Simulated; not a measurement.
An input (PBE-D3(BJ), PAW, 420 eV (no spin-orbit coupling)):

Input:
```yaml
crystal:
  lattice:
    - [2.4884190983, -0.0003697502, 0.0334007715]
    - [-1.2445297623, 2.1332310634, -0.0116837138]
    - [0.0911976759, 0.0158165711, 6.6685355937]
  atoms:
    - { symbol: C, position: [0, 0, 0.25] }
    - { symbol: C, position: [0, 0, 0.75] }
    - { symbol: C, position: [0.3333333333, 0.6666666667, 0.25] }
    - { symbol: C, position: [0.6666666667, 0.3333333333, 0.75] }
basis: { ecutwfc: 420, ecutrho_ratio: 4, xc_grid: 2, fft_grid_basis: typed }
kpoints: { mp_grid: { grid: [15, 15, 5] } }
hamiltonian:
  xc: pbe
  dispersion: d3bj
  pseudopotentials: { kind: paw }
scf: { occupations: { method: fermi_dirac, width: 0.05 }, convergence: { dr2_threshold: 0.0000000004 } }
relax: { f_tol: 0.005, max_steps: 50 }
output: { forces: true, stress: true }
checkpoint: { write: state.ck, write_every: 1000 }
```

### Question
Which set-up lines will the program print for symmetry, k-points, plane waves at Γ and bands?

### Answer
Space group P-1 (ITA 2) with 2 operations, k-points 563 of 1125, 661 plane waves at Γ, 12 bands.

### Question
And the final pressure?

### Answer
-3.66 GPa (compression positive).

This is strained graphite, a semimetal: the cell was held fixed and only the atoms relaxed, so the pressure stays. Convergence with the k-mesh was not tested.
